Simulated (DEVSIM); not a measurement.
System: isotype n-n heterojunction Al0.25Ga0.75N/GaN, at 300 K.

```csv
layer (left to right),material,thickness (μm),Nd (cm⁻³),τn (s),τp (s)
1,Al0.25Ga0.75N,0.800,5e17,5e-10,5e-10
2,GaN,0.320,8.5e15,5e-10,5e-10
```

Left contact: ohmic. Right contact: ohmic. Voltage is applied to the left contact. Recombination: SRH at mid-gap, radiative, Auger. Mobility is μmin + (μ − μmin)/(1 + (N/Nref)^α).

This is a model device: material constants are rounded textbook-type values typed into the input, and sizes, dopings and lifetimes were drawn at random. Values at 300 K.

```
parameter      Al0.25Ga0.75N     GaN
-------------  -------------  ------
gap (eV)                3.91    3.43
affinity (eV)          3.764     4.1
permittivity            9.35     9.5
Nc (cm⁻³)             2.3e18  2.3e18
Nv (cm⁻³)             4.6e19  4.6e19
μn (cm²/Vs)              525    1200
μp (cm²/Vs)               30     100
μn,min                    55      55
μp,min                     3       3
Nref,n                  2e17    2e17
Nref,p                  3e17    3e17
αn                         1       1
αp                         2       2
B (cm³/s)              1e-11   1e-11
Cn (cm⁶/s)             1e-30   1e-30
Cp (cm⁶/s)             1e-30   1e-30
```

DEVSIM, 1D drift-diffusion, Boltzmann statistics, complete ionisation; no tunnelling, impact ionisation, image-force lowering or self-heating. Band offsets follow the typed affinities; no thermionic-emission limit at abrupt steps, no polarisation charge.

Base results: potential step across the device at zero bias (V) 0.441.

Q: What follows from this one change: doping Nd of layer 2 8.5e+15 → 2.6e+14 cm^-3?

A: potential step across the device at zero bias 0.441 → 0.531 V.

Q: What follows from this one change: doping Nd of layer 1 5e+17 → 1.5e+17 cm^-3?

A: potential step across the device at zero bias 0.441 → 0.410 V.
